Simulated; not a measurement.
Consider the following.

```xyz
2
Lattice="0.0000 2.3141 2.3141 2.3141 0.0000 2.3141 2.3141 2.3141 0.0000" Properties=species:S:1:pos:R:3 pbc="T T T"
As     3.4712     3.4712     3.4712
B      0.0000     0.0000     0.0000
```

A single point on BAs with a change (pressure 15 GPa), its geometry relaxed with PBEsol.

Computed with PBEsol (PAW; 420 eV plane waves; noncollinear with spin-orbit coupling). Γ-centred 12×12×12 mesh, Fermi–Dirac width 0.05 eV.

Task: Predict the gap character, valence-band top at Γ and width of the top valence band.

Result: 
* **Gap character**: indirect, Γ → Γ–X (83 % along)
* **Valence-band top at Γ (three highest Kramers pairs, from the VBM)**: 0.00, 0.00, -0.20 eV
* **Width of the top valence band**: 5.87 eV

Single points use the geometry relaxed with PBEsol. Load acts through the strain it causes; cell and atoms are relaxed under it. Stability against distortions was not tested. Competing high-pressure phases were not computed. The cell was made from BAs in the zinc blende structure (space group F-43m, No. 216) by this change: pressure 15 GPa.
